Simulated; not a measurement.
An input (plane-wave PAW DFT at the PBE level (420 eV), spin-orbit coupling left out):

Input:
```yaml
crystal:
  lattice:
    - [-1.7965614538, 5.9534878475, 2.9592400159]
    - [1.7965614538, -5.9534878475, 2.9592400159]
    - [1.7965614538, 5.9534878475, -2.9592400159]
  atoms:
    - { symbol: Ru, position: [0.271806275, 0.771806275, 0.5] }
    - { symbol: P, position: [0.5860747732, 0.7533435095, 0.8327312637] }
    - { symbol: P, position: [0.9206122458, 0.7533435095, 0.1672687363] }
    - { symbol: Al, position: [0.9806254269, 0.9806254269, 0] }
    - { symbol: Al, position: [0.3226856591, 0.9954406396, 0.3272450195] }
    - { symbol: Al, position: [0.66819562, 0.9954406396, 0.6727549805] }
basis: { ecutwfc: 420, ecutrho_ratio: 4, xc_grid: 2, fft_grid_basis: typed }
kpoints: { mp_grid: { grid: [15, 15, 15] } }
hamiltonian:
  xc: pbe
  dispersion: none
  pseudopotentials: { kind: paw }
scf: { occupations: { method: fermi_dirac, width: 0.05 }, convergence: { dr2_threshold: 0.0000000006 } }
output: { forces: true, stress: true }
checkpoint: { write: state.ck, write_every: 1000 }
```

Problem. Which symmetry and how many k-points will the program report, and about how many plane waves at Γ?

Solution. Space group Imm2 (ITA 44) with 4 operations, k-points 512 of 3375, and 2461 plane waves at Γ.

Each cell is one ordered arrangement of few atoms, which overstates ordering effects compared with a random alloy. No phonon test of stability was made. The final runs are not spin-polarised. An odd electron count without spin: Al3RuP2. The cell was made from AlP by this change: x(Ru) = 0.333, 6 atoms, Imm2. Al3RuP2 has a high density of states at the Fermi level and may be magnetic at this level. The relaxed cell is clearly distorted from the zinc-blende shape, but each atom keeps four nearest neighbours.
